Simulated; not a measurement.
Migration barriers of dopant-vacancy pairs in nitrides: PBE bands (plane waves to 420 eV, PAW, climbing-image NEB) beside r2SCAN single points (500 eV) at the PBE geometries. Forward barriers of single hops from the lowest site run, static nuclei, no finite-size correction. The rows are a random draw from the bands that converged and passed our checks of state and shape. Saddle orders were checked for a part of the study's bands only and are not shown. Vacancies start on their lattice site; split forms were not set up. Spin-orbit coupling is left out.

| Defect | Route | Hop (Å), direction in the unit cell | End over start, densest mesh run (eV) | Cell and PBE mesh | r2SCAN k-points | PBE (eV) |
|---|---|---|---|---|---|---|
| Ru-vacancy pair (Ru on Ti, Ti vacant) in rock-salt TiN, charge 0 | Ru changes places with the vacancy (Ru-vacancy distance between ideal sites 3.00 Å throughout) | 2.78 along (0.00, 0.46, 0.46) | 0.00 | 64 sites, 2×2×2 shifted | same mesh | 2.65 |
| Al-vacancy pair (Al on Ti, Ti vacant) in rock-salt TiN, charge 0 | Al changes places with the vacancy (Al-vacancy distance between ideal sites 3.00 Å throughout) | 2.82 along (0.00, 0.47, 0.47) | 0.00 | 64 sites, 2×2×2 shifted | same mesh | 2.01 |
| Mg-vacancy pair (Mg on Ti, Ti vacant) in rock-salt TiN, charge 0 | Mg changes places with the vacancy (Mg-vacancy distance between ideal sites 3.00 Å throughout) | 2.84 along (0.00, 0.47, 0.47) | 0.00 | 64 sites, 2×2×2 shifted | same mesh | 2.38 |
| Al-vacancy pair (Al on Ta, Ta vacant) in epsilon TaN, charge 0 | Al changes places with the vacancy (Al-vacancy distance between ideal sites 2.92 Å throughout) | 3.59 along (0.00, 0.00, 1.23) | 0.00 | 72 sites, 2×2×2 shifted along c | same mesh | 1.95 |
| Cu-vacancy pair (Cu on Ti, Ti vacant) in rock-salt TiN, charge 0 | Cu changes places with the vacancy (Cu-vacancy distance between ideal sites 3.00 Å throughout) | 1.80 along (0.00, 0.30, 0.30) | 0.00 | 64 sites, 2×2×2 shifted | same mesh | 0.25 |
| Hf-vacancy pair (Hf on Ti, Ti vacant) in rock-salt TiN, charge 0 | Hf changes places with the vacancy (Hf-vacancy distance between ideal sites 3.00 Å throughout) | 2.87 along (0.00, 0.48, 0.48) | 0.00 | 64 sites, 2×2×2 shifted | same mesh | 4.52 |
| Al-vacancy pair (Al on W, W vacant) in WN (P-6m2), charge 0 | Al changes places with the vacancy (Al-vacancy distance between ideal sites 2.87 Å throughout) | 2.32 along (0.00, 0.81, 0.00) | 0.00 | 54 sites, 2×2×2 shifted along c | same mesh | 0.42 |

Task: What does r2SCAN give for each row, and how does it differ from PBE over these rows?

Result: In the order of the rows: 2.69, 1.94, 2.42, 2.28, 0.24, 4.63, 0.28 eV. Against PBE it lies higher in 4 of 7 rows and lower in 2 (differences over 0.03 eV). The mean difference is +0.04 eV (median +0.04) and the mean size 0.11 eV; the largest, +0.33 eV, is in row 4.
